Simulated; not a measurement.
Consider this model of amorphous Al₂₈O₄₅In₂. The frame is taken from the quench, at a set temperature of 300 K (mean kinetic temperature of the stretch 338 K), run with the CHGNet potential and a short-range wall. O atoms were pushed apart under 1.9 Å during the dynamics, to hinder bonds among them. The volume is set by the preparation, not predicted. It is a model cell: composition and starting density were chosen by hand, and all elements were melted together. The stretch lasted under a few ps.

```
CELL_PARAMETERS angstrom
      9.41000     0.00000     0.00000
      0.00000     9.41000     0.00000
      0.00000     0.00000     9.41000
ATOMIC_POSITIONS crystal
  Al 0.27251 0.03485 0.54572
  Al 0.00555 0.09077 0.74558
  Al 0.33390 0.76623 0.71520
  Al 0.93590 0.59376 0.02265
  Al 0.59639 0.27575 0.75414
  Al 0.45879 0.57958 0.23112
  Al 0.76383 0.04523 0.22449
  Al 0.50299 0.24743 0.20290
  Al 0.57145 0.90848 0.68639
  Al 0.24241 0.73682 0.04393
  Al 0.13394 0.57611 0.74433
  Al 0.88714 0.41490 0.73886
  Al 0.66241 0.82044 0.01122
  Al 0.41013 0.90218 0.29004
  Al 0.27748 0.27978 0.76142
  Al 0.93653 0.56836 0.50551
  Al 0.12270 0.09363 0.23530
  Al 0.59078 0.09691 0.46027
  Al 0.72318 0.61750 0.27674
  Al 0.87382 0.78478 0.77137
  Al 0.24469 0.40604 0.03352
  Al 0.97544 0.92357 0.04767
  Al 0.00977 0.41883 0.26765
  Al 0.70298 0.36284 0.04589
  Al 0.42077 0.36706 0.48971
  Al 0.61653 0.58997 0.59905
  Al 0.23717 0.61242 0.41947
  Al 0.90684 0.23892 0.47726
  O  0.33984 0.46024 0.35637
  O  0.32450 0.23670 0.11811
  O  0.86095 0.41270 0.39624
  O  0.54718 0.42010 0.14032
  O  0.78126 0.08882 0.41323
  O  0.82991 0.69414 0.40244
  O  0.35375 0.72839 0.32006
  O  0.61039 0.71159 0.15803
  O  0.25589 0.63365 0.60430
  O  0.25512 0.44734 0.84460
  O  0.04815 0.23440 0.34043
  O  0.04718 0.44803 0.61480
  O  0.03887 0.73987 0.07435
  O  0.79227 0.70529 0.92193
  O  0.06793 0.43460 0.09229
  O  0.82050 0.50169 0.13965
  O  0.94950 0.94753 0.86081
  O  0.35880 0.88396 0.10003
  O  0.06326 0.57131 0.35760
  O  0.98798 0.52922 0.85851
  O  0.99971 0.73127 0.63658
  O  0.24906 0.02024 0.35106
  O  0.44777 0.23001 0.85517
  O  0.60465 0.12326 0.65205
  O  0.90068 0.22831 0.66559
  O  0.16036 0.16215 0.84163
  O  0.96028 0.96301 0.25761
  O  0.47085 0.95884 0.49376
  O  0.78997 0.55122 0.66098
  O  0.69406 0.20497 0.13721
  O  0.73348 0.34666 0.86272
  O  0.56323 0.01618 0.24847
  O  0.56164 0.90352 0.87691
  O  0.07645 0.02624 0.57053
  O  0.78504 0.94450 0.07139
  O  0.75258 0.86447 0.65249
  O  0.32532 0.94680 0.70698
  O  0.12290 0.03774 0.06594
  O  0.22828 0.72532 0.85478
  O  0.51743 0.72247 0.66823
  O  0.31024 0.57380 0.10121
  O  0.30417 0.24023 0.58345
  O  0.52655 0.25829 0.38616
  O  0.58596 0.57762 0.40666
  O  0.53578 0.41925 0.63235
  In 0.90705 0.89017 0.47330
  In 0.34585 0.05971 0.96179
```

All values below come from PBE, scalar-relativistic without spin-orbit coupling (plane waves to 420 eV, PAW). Sampling: the zone centre alone; Fermi-Dirac width 0.02 eV; no spin polarisation.

**Question.** What static pressure (without the ions' kinetic part) does the frame have on this sampling and cutoff?

**Answer.** 2.42 GPa

**Question.** List the forces that the calculation returns.

**Answer.** 
```
atom     Fx     Fy     Fz
----  -----  -----  -----
Al1    0.03   1.08  -0.64
Al2    2.04  -1.10   0.34
Al3    1.29  -1.00  -0.88
Al4    0.30   0.01  -0.67
Al5   -0.88  -0.15  -0.71
Al6   -0.74  -0.28   0.58
Al7   -0.75   0.34  -0.90
Al8    0.24  -0.96  -0.44
Al9   -0.02   1.67   0.26
Al10  -0.82   0.50  -0.03
Al11  -0.10  -0.32  -0.09
Al12   0.94  -0.16   0.90
Al13  -0.26  -0.25  -1.21
Al14  -0.43   1.69   0.38
Al15   0.75   0.51   0.55
Al16  -0.54   0.28   0.89
Al17  -0.40  -0.42   2.49
Al18   0.09   0.31   0.15
Al19   0.10  -1.22   0.57
Al20   0.07   0.24  -0.32
Al21   0.34   0.42   0.25
Al22  -0.15  -0.71   0.87
Al23  -0.74  -1.16   0.31
Al24   0.53   1.59   1.24
Al25   0.04  -0.76   0.87
Al26   0.54  -1.29  -1.63
Al27   0.58  -0.51  -0.91
Al28   0.63   0.24  -1.65
O29   -0.96   0.90   0.09
O30    0.20   0.65   0.29
O31   -0.39  -1.17   1.15
O32   -0.25   1.32  -0.35
O33   -0.06   1.11   0.84
O34    0.51   1.29  -0.05
O35   -0.58  -0.53   0.81
O36   -0.78  -0.50   0.41
O37    0.46   0.20  -0.83
O38   -0.08  -0.99  -0.27
O39   -0.30   0.91  -0.96
O40   -0.54   0.23   0.69
O41    1.55   0.93  -0.05
O42   -0.01  -0.06   0.74
O43    0.38  -0.83   0.44
O44   -0.98  -0.02   0.26
O45    0.18  -0.03  -2.15
O46   -0.70  -0.77  -0.63
O47    2.15   1.28   0.58
O48   -0.58  -0.52  -0.55
O49    0.00  -0.57  -0.07
O50    1.76  -0.82   0.14
O51   -1.02   0.35   0.23
O52    0.64  -0.87  -0.88
O53   -0.61   0.26   0.61
O54   -0.89   0.38  -1.42
O55   -0.36   0.98   0.31
O56   -0.28  -0.87  -0.32
O57   -0.76   0.25  -1.60
O58    0.54   0.09   0.16
O59    0.55   0.32  -0.02
O60   -0.10   0.21   0.82
O61   -0.68   0.34   0.64
O62   -1.21   0.32   0.99
O63    0.10  -0.23   0.20
O64    0.49   0.58  -1.02
O65    0.28   0.87   0.19
O66    0.12  -0.24  -0.90
O67   -0.70  -0.60   1.37
O68   -1.62   1.03   0.91
O69    0.88  -0.25  -0.24
O70    0.29  -0.51  -0.95
O71    0.31  -0.94   0.23
O72    0.17  -0.18  -1.26
O73   -0.26  -0.63   0.91
In74   0.95  -0.17   0.43
In75  -0.47  -1.10  -0.52
```
(forces in eV/Å)
